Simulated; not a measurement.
Fault energy of cubic CdTe on sliding a {111} shuffle plane along <110>

Cell of 6 layers at fixed height, atoms free along the normal alone. Materials are held in the type named, stable or not.

The numbers are results of PBE (plane waves to 420 eV, PAW), not measurements. Scalar-relativistic, without spin–orbit coupling; with elements this heavy it can move edges by tenths of an eV.

| slide (a/2<110>) | γ (mJ/m²) |
|---|---|
| 0.1 | 26 |
| 0.2 | 106 |
| 0.3 | 236 |
| 0.4 | … |

Q: What belongs in the gaps?

A: 
- 0.4, γ (mJ/m²): 386
